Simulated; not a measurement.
The parent structure is a 16-atom supercell of NbN in the rock salt structure (space group Fm-3m, No. 225; a = 4.421 Å) at its relaxed geometry.

Level of theory: PBE, PAW, cutoff 420 eV, no spin-orbit coupling, earlier PAW set.

For the base:

- Pressure: 0.1 GPa
- Mean distance from the defect site to its nearest host atoms: 2.21 Å

It is then changed as follows: a neutral B on a N site, atoms relaxed at fixed cell, starting from a slightly rattled geometry.

Tabulated Pauling electronegativity and covalent radius: N 3.04, 0.71 Å; B 2.04, 0.84 Å.

**Question.** What does the calculation give for the pressure after the change?

**Answer.** The pressure grows by 5.18 GPa, from 0.1 GPa to 5.2 GPa.

**Question.** What does the calculation give for the largest displacement of a host atom from its site in the perfect cell after the change?

**Answer.** The largest displacement of a host atom from its site in the perfect cell amounts to 0.19 Å.

**Question.** What happens to the mean distance from the defect site to its nearest host atoms?

**Answer.** The mean distance from the defect site to its nearest host atoms decreases by 0.03 Å (2.21 Å → 2.18 Å).

In so small a cell the defect repeats every few ångströms: this is an ordered compound, not a dilute defect. The perfect cell was held at its symmetric sites, though stoichiometric rock salt NbN is itself dynamically unstable at low temperature. The rattled cell with B relaxed to the lower symmetry R3m, so the displacements, and the changes in pressure and distance, can include the host's own distortion and aren't the effect of B alone. The defect cell is not spin-polarised.
